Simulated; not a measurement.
# BeSe: response to strain

Consider BeSe in the zinc blende structure (space group F-43m, No. 216; a = 5.178 Å). Axes: x, y, z lie along the cube axes.

Strains are applied to the cell and any free atomic positions relax; under biaxial strain the out-of-plane vector relaxes too; under stress the whole cell relaxes.

Method: plane-wave PAW DFT at the PBE level (unnamed code 420 eV), scalar-relativistic without spin-orbit coupling.

```tsv
change	gap character	volume per atom	band gap	space group
base	indirect, Γ → X	17.35 Å³	2.67 eV	F-43m (No. 216)
biaxial strain −1.86 %, plane normal [110], relaxed out of plane	indirect, Γ → X	16.87 Å³	2.44 eV	Imm2 (No. 44)
isotropic strain −4.88 %	indirect, Γ → X	14.93 Å³	2.31 eV	F-43m (No. 216)
isotropic strain −1.56 %	indirect, Γ → X	16.55 Å³	2.57 eV	F-43m (No. 216)
isotropic strain +4.89 %	indirect, Γ → X	20.02 Å³	2.93 eV	F-43m (No. 216)
uniaxial strain ε_zz = −0.55 %	indirect, Γ → M	17.26 Å³	2.62 eV	I-4m2 (No. 119)
tensor shear ε_yz = −0.77 %	indirect, Γ → X	17.35 Å³	2.61 eV	Imm2 (No. 44)
uniaxial stress, 1 GPa compression along x	indirect, Γ → M	17.28 Å³	2.56 eV	I-4m2 (No. 119)
tensor shear ε_yz = −1.26 %	indirect, Γ → X	17.35 Å³	2.56 eV	Imm2 (No. 44)
tensor shear ε_yz = +1.03 %	indirect, Γ → X	17.35 Å³	2.58 eV	Imm2 (No. 44)
```

Beyond what the load breaks, stability against distortions was not tested. Labels are those of the standard path for the cell's own space group.
